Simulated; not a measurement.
Start of a relaxation of a free triangular strip chain of Ge atoms:

```yaml
crystal:
  lattice:
    - [13.50000, 0.00000, 0.00000]
    - [0.00000, 11.00000, 0.00000]
    - [0.00000, 0.00000, 2.48400]
  atoms:
    - { symbol: Ge, position: [0.42333, 0.50000, 0.00000] }
    - { symbol: Ge, position: [0.57667, 0.50000, 0.50000] }
```

Calculation: PBE (plane waves to 420 eV, PAW). Mesh 1×1×122. No spin polarisation, so a magnetic state wasn't tested. Periodic along z alone, with about 11 Å of vacuum beside it. A hypothetical model. Values not marked SOC lack spin–orbit coupling. Fermi–Dirac width 0.02 eV. Atoms and the period are free.

Question: What does it relax into, and how much energy is released?

Answer: The free energy falls by 0.377 eV a period.

```yaml
crystal:
  lattice:
    - [13.50000, 0.00000, 0.00000]
    - [0.00000, 11.00000, 0.00000]
    - [0.00000, 0.00000, 2.67395]
  atoms:
    - { symbol: Ge, position: [0.41667, 0.50000, 0.00000] }
    - { symbol: Ge, position: [0.58333, 0.50000, 0.50000] }
```
